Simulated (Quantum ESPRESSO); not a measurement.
Density of states of NaZnSO4F (C2/c, 16 atoms in the cell).

```
NaZnSO4F
1.0
    3.40146    -4.32706     0.00000
    3.40146     4.32706     0.00000
   -2.91023     0.00000     6.60708
Na Zn S O F
2 2 2 8 2
Direct
  0.33660   0.66340   0.25000
  0.66340   0.33660   0.75000
  0.00000   0.00000   0.00000
  0.00000   0.00000   0.50000
  0.67964   0.32036   0.25000
  0.32036   0.67964   0.75000
  0.87887   0.32249   0.14222
  0.12113   0.67751   0.85778
  0.67751   0.12113   0.35778
  0.32249   0.87887   0.64222
  0.41324   0.25776   0.10096
  0.58676   0.74224   0.89904
  0.74224   0.58676   0.39904
  0.25776   0.41324   0.60096
  0.08574   0.91426   0.25000
  0.91426   0.08574   0.75000
```

Level of theory: PBEsol, PseudoDojo standard norm-conserving (PBESOL) pseudopotentials (plane waves; Quantum ESPRESSO).

SCF settings: ecutwfc = 90 Ry; occupations = fixed; potentials = {Na: Na.upf, Zn: Zn.upf, S: S.upf, O: O.upf, F: F.upf}; K_POINTS = automatic 2 2 2 1 1 1; nbnd = 70; conv_thr = 1e-09 Ry. Keys of the DOS step: nscf.calculation = nscf; nscf.verbosity = high; nscf.occupations = tetrahedra_lin; nscf.nbnd = 80; nscf.startingwfc = random; nscf.diago_thr_init = 1e-06; nscf.K_POINTS = automatic 4 4 4 0 0 0; dos.x.fildos = dos.dat; dos.x.Emin = -15 eV; dos.x.Emax = 30 eV; dos.x.DeltaE = 0.1 eV.

The starting cell comes from a database of computed structures (which also holds hypothetical and non-ambient phases and stackings), without a prior relaxation at this level. Its lattice was rescaled by a random factor within 2.5 % of one.

Total DOS (both spins), as means of the tabulated values in each energy bin; the zero is the program's Fermi level, whose place inside the gap is arbitrary (the highest filled level lies at the upper edge of the filled bands, not at zero), and the curve is cut to this window:

```
E (eV) | states/eV/cell
    -7.75 | ######## 7.87
    -7.25 | ################ 15.8
    -6.75 | ####### 7.39
    -6.25 | ###### 5.88
    -5.75 | ################### 19.4
    -5.25 | ########### 11.2
    -4.75 | ######## 8.48
    -4.25 | ##### 5.43
    -3.75 | ### 3.32
    -3.25 | ############################## 30.2
    -2.75 |  0.00
    -2.25 |  0.00
    -1.75 |  0.00
    -1.25 |  0.00
    -0.75 |  0.00
    -0.25 |  0.00
     0.25 |  0.00
     0.75 |  0.00
     1.25 |  0.01
     1.75 |  0.29
     2.25 | # 1.05
     2.75 | ## 2.45
     3.25 | # 1.36
     3.75 | ### 2.93
     4.25 | ## 2.07
     4.75 | ## 2.50
     5.25 | ### 3.40
     5.75 | ########## 9.70
```

The gap on the k-mesh of the DOS step is 4.27 eV.
